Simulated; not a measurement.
Li on the C site in diamond: one set of geometries, relaxed with PBE, evaluated (PAW, plane waves to 420 eV, 500 eV under r2SCAN) with PBE, r2SCAN.

Set-up: 64-site cell; 2×2×2 shifted k-points; start: the C site; charged states image-corrected; corrections pass 1 eV, so highly charged states may be off by several tenths.

```tsv
quantity	PBE	r2SCAN
host gap (eV)	4.13	?
ε(−2/−3) above the VBM (eV)	3.81	?
largest moment on one atom at charge −2 (μB)	0.08	?
```

**Question.** Given the lower rungs, what does r2SCAN give?

**Answer.** 
- host gap (eV), r2SCAN: 4.34
- ε(−2/−3) above the VBM (eV), r2SCAN: 3.80
- largest moment on one atom at charge −2 (μB), r2SCAN: 0.09

The program is a quantum-chemistry and plane-wave code.
